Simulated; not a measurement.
Terminations of the (113) surface of germanium, measured from the surface '1 pair of surface atoms bonded, H on every dangling bond'. Atoms come from or go to: Cl: ½ Cl2(g), Ge: germanium, H: ½ H2(g), S: ⅛ S8(g), Si: silicon. ΔE is the energy of forming the row's surface from that one (negative: more stable at these reservoirs); the vacuum level's shift is aligned on the shared bottom. No zero-point or thermal terms. These are constructed structures in small cells; real faces may alloy, dewet or reconstruct in larger ones, and not all known structures of the face are among them. Slabs of about 14 Å with all that they carry, Fermi-Dirac smearing of 0.025 eV. Bottom of the slabs: built like the top, H on every dangling bond, free. Relaxed from the named starts with such symmetry as they have, on meshes of like density; energies extrapolated to zero smearing; no spin-orbit coupling, no U. Spin-polarised runs, if any, are marked in brackets, and their order is one that fits the cell; the others ran without spin. Where a second, spin-polarised start was run, the lower counts. A dash marks a value that is undefined for that row (no clear gap, or no work function of a gapped slab) or was not read reliably on its mesh.

Calculation: PBE (plane waves to 420 eV, PAW).

```csv
surface,atoms added per 1x1,ΔE per 1x1 (eV),slab gap (eV),shift of the vacuum level (eV)
"1 pair of surface atoms bonded, Si on all atoms bonded under the surface atoms, no caps","-2 Ge, -2 H, +2 Si",1.02,0.45,0.11
"1 pair of surface atoms bonded, Si on one of 4 atoms under the surface, Cl on every dangling bond","+2 Cl, -0.5 Ge, -2 H, +0.5 Si",?,0.75,1.62
"1 pair of surface atoms bonded, H on 3 of 4 dangling bonds, none on a one-bond Ge at depth 0.4 Å [spin, 1.0 μB a cell]",-0.5 H,0.35,–,0.07
"1 pair of surface atoms bonded, SH on every dangling bond (like top atoms buckled by 0.5 Å)",+2 S,-1.26,0.75,0.74
"1 pair of surface atoms bonded, Cl on a one-bond Ge at depth 0.4 Å, H on the other 3 dangling bonds","+0.5 Cl, -0.5 H",?,0.73,0.59
"1 pair of surface atoms bonded, Si on one of 4 surface atoms, no caps","-0.5 Ge, -2 H, +0.5 Si",1.00,0.39,0.12
"1 pair of surface atoms bonded, Si on the surface atoms and those under them, no caps","-4 Ge, -2 H, +4 Si",1.55,0.54,0.33
```

Q: Fill in the missing entries.

A: 
- 1 pair of surface atoms bonded, Si on one of 4 atoms under the surface, Cl on every dangling bond, ΔE per 1x1 (eV): -2.68
- 1 pair of surface atoms bonded, Cl on a one-bond Ge at depth 0.4 Å, H on the other 3 dangling bonds, ΔE per 1x1 (eV): -0.76
